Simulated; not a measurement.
Structure of amorphous Si₂₄O₅₁Sc₂ (periodic cell):

```xyz
77
Lattice="10.2533 -0.1780 0.0723 -0.1780 10.2872 -0.2231 0.0723 -0.2231 10.9318" Properties=species:S:1:pos:R:3 pbc="T T T"
Si     2.1997     1.0114     5.7224
Si     6.3177     8.2381     2.7373
Si     4.0676     8.1483     0.7940
Si     1.0727     6.4825     5.0913
Si     1.5785     7.6060     7.9487
Si     1.3568     0.3964     8.6477
Si     1.2244     4.0337     1.8237
Si     7.9347     4.0874    10.3977
Si     5.9341     4.7888     5.1338
Si     5.6770     4.1766     8.1030
Si     4.7786    10.0311     4.7617
Si     9.1860     6.8060     9.2293
Si     4.4532     7.1048     8.6108
Si     3.9078     0.3782     2.4440
Si     9.8609     9.8025     3.8928
Si     4.1895     1.8294     9.1990
Si     1.8019     8.3460     2.6795
Si     9.7969     1.9151     0.1325
Si     6.5189     3.5337     2.2695
Si     2.7797     4.0010     4.6924
Si     3.7793     3.0541     1.0714
Si     7.9853     0.6649     2.1753
Si     8.6583     9.0227     8.4330
Si     5.7561     9.8598     7.6126
O      8.8378     8.2661     9.9144
O      6.5626     6.2436     5.3963
O      7.2875     9.7729     8.1401
O      4.2608     9.7849     0.9394
O      1.8513     5.1048     5.4991
O      0.4740     1.1035     9.8998
O      2.7727     2.4989     5.3005
O      6.7963     3.7935     9.2702
O      9.0629     2.9428    10.3368
O      2.5370     4.0910     0.7969
O      5.3384     5.7579     8.3543
O      0.5099     6.7496     8.8928
O      0.2556     8.9102     2.6795
O      2.5429     7.7334     1.3309
O      6.9169     9.5935     2.0229
O      9.9031     9.8006     7.8778
O      4.9467     0.7714     3.6775
O      5.2690     7.4896     1.7079
O      6.8947     4.2882     3.7280
O      7.5712     7.2132     3.0478
O      1.5910     1.1606     7.1893
O      0.1257     5.2470     1.9322
O      0.3731     2.7104     1.3413
O      4.3622     7.4288    10.2063
O      1.8734     7.2147     3.8643
O      2.9793     6.7851     8.0181
O      9.7076     6.0538     4.7259
O      8.5326     5.5733    10.0321
O      2.7731     1.1429     9.3157
O      5.4117     8.6473     4.0744
O      4.3518     4.5662     4.7120
O      4.6481     2.3688    10.6829
O      2.6933     9.6727     2.9833
O      8.7013     0.8459     0.7286
O      1.8396     9.1072     8.4946
O      7.0479     2.0169     2.3372
O      8.5347     7.3798     7.7227
O      5.2956     0.7381     8.7220
O      5.9809    -0.0151     6.2451
O      3.4736    -0.0712     5.6991
O      8.9585     8.9585     4.9431
O      2.0129     3.8995     3.2554
O      9.0962     0.6217     3.3589
O      5.0976     8.3760     7.8113
O      4.9506     3.7468     1.9987
O      1.0180     7.4662     6.3961
O      0.9963     0.5372     4.7246
O      4.3903     3.1849     8.2636
O      6.2151     3.9564     6.5450
O      3.2416     1.7359     1.8801
O      7.4046     4.4169     1.1244
Sc     8.2343     7.2965     5.5801
Sc     8.7333     5.6188     2.9123
```

Calculation: PBE, scalar-relativistic without spin-orbit coupling (plane waves to 420 eV, PAW).

The cell was made by melting and quenching with the CHGNet potential and then relaxed with DFT. O atoms were pushed apart under 1.9 Å during the dynamics, to hinder bonds among them. The hot cell started wider than the set density and was brought back towards it in steps. It is the lowest in DFT energy of 2 quenches. It is a model cell: composition and starting density were chosen by hand, and all elements were melted together. No dispersion term was used. Its density started from a set value of 2.28 and ended at 2.28 g/cm³. The simulated quench (nominally 480 K/ps over its main leg) is rapid and tends to freeze in more defects than a deposited or slowly cooled glass has. A cell of this size samples the disorder only roughly. The volume was held where the preparation left it and the shape relaxed, at a PBE pressure of -2.0 GPa (tension). Stress components on the final sampling reach 2.0 GPa.

Cut-offs for bonds: Si-Si 2.60 Å, Si-O 1.96 Å, Si-Sc 2.93 Å, O-O 1.58 Å, O-Sc 2.60 Å, Sc-Sc 3.41 Å. Two cations that share two anions don't count as bonded, nor two that share one unless they lie closer than Si-Si 2.38 Å, Si-Sc 2.85 Å, Sc-Sc 3.32 Å.

Question: Give the coordination numbers, mean bond lengths and angles.

Answer: 
```yaml
Mean coordination of Si by anions: 4.04 (23 with 4, 1 with 5)
Mean coordination of O: 2.08 (47 with 2, 4 with 3)
Mean coordination of Sc by anions: 4.50 (1 with 4, 1 with 5); 2 close contacts or bonds to cations besides
Mean Si-O bond: 1.648 Å (spread 0.039 Å, 97 counted)
Mean O-Sc bond: 2.129 Å (spread 0.200 Å, 9 counted)
Mean Sc-Sc close contact: 3.191 Å (spread 0.000 Å, 1 counted)
Bond angle at Si: mean 109.3°, spread 8.9°
Bond angle at O: mean 138.3°, spread 19.8°
Angle at Sc, with the Sc-Sc close contact counted as a neighbour: mean 100.9°, spread 30.9°
```

Question: Which Si and O atoms depart from the most common coordination of their element?

Answer: Si6 has 5 (O45 1.66 Å, O30 1.69 Å, O59 1.71 Å, O53 1.73 Å, O40 1.79 Å); O43 has 3 (Si19 1.68 Å, Si9 1.77 Å, Sc77 2.41 Å); O51 has 3 (Si4 1.70 Å, Sc77 2.10 Å, Sc76 2.11 Å); O61 has 3 (Si12 1.74 Å, Si23 1.79 Å, Sc76 2.17 Å); O75 has 3 (Si19 1.70 Å, Si8 1.72 Å, Sc77 2.53 Å).
